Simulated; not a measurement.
**By hand: energy of one form of SiNF over another**

This concerns the energy of one form of SiNF over another. The value is E(A) − E(B), in meV per atom.

A: SiNF (P3m1), 3 atoms in the cell; this is a structure built by hand that this text hasn't matched to a measured one.
```
CELL_PARAMETERS angstrom
      2.91010     0.00000     0.00000
     -1.45505     2.52022     0.00000
      0.00000     0.00000     4.77340
ATOMIC_POSITIONS crystal
  Si 0.00000 0.00000 0.63050
  N  0.66667 0.33333 0.72508
  F  0.00000 0.00000 0.29275
```

B: SiNF (P1), 9 atoms in the cell; this is a structure built by hand that this text hasn't matched to a measured one.
```xyz
9
Lattice="4.7898 0.3436 0.0348 2.6814 4.8580 0.0316 0.0799 0.0861 5.4062" Properties=species:S:1:pos:R:3 pbc="T T T"
Si     6.1825     2.5280     1.2506
Si     2.9400     2.9098     3.6398
Si     5.7791     5.2524     2.4988
N      2.0319     0.6883     1.2599
F      2.0239     3.1130     5.1387
N      3.6291     1.4318     3.6183
F      4.6371     2.6250     0.8789
F      3.9343     4.1374     3.9040
N      6.5580     3.7093     2.4709
```

Method: PAW, neutral cells at 0 K with nuclei at rest, on structures from PBE+D3(BJ). The program runs with its default PAW set. Other levels take these structures. The lattices are those relaxed with PBE+D3(BJ), so at other levels the solids can be strained, which adds to the spread. A dispersion term (D3(BJ), or D4 for r2SCAN) was computed beside these levels and is taken off wherever the name lacks it. No phonons were computed, so the higher form may be unstable once its symmetry is let go.

Total energies of the cells in eV, at zero smearing width. They compare only within one column; the weights balance every element.

```
cell            atoms  weight       r2SCAN       PBEsol
--------------  -----  ------  -----------  -----------
A: SiNF (P3m1)      3      +3  -1836.92770  -1803.41582
B: SiNF (P1)        9      −1  -5507.89662  -5407.36114
```

r2SCAN: 3 × (-1836.92770) − (-5507.89662) = -2.886 eV; dividing by 9 atoms gives -321 meV/atom.

PBEsol: 3 × (-1803.41582) − (-5407.36114) = -2.886 eV; dividing by 9 atoms gives -321 meV/atom.

What follows from the r2SCAN value: Against the thermal energy at 300 K, k_BT = 25.9 meV, the difference of 320.7 meV per atom is 12 k_BT. To turn the order at 1000 K, where k_BT = 86.2 meV, the higher one would need 3.7 k_B per atom more entropy.
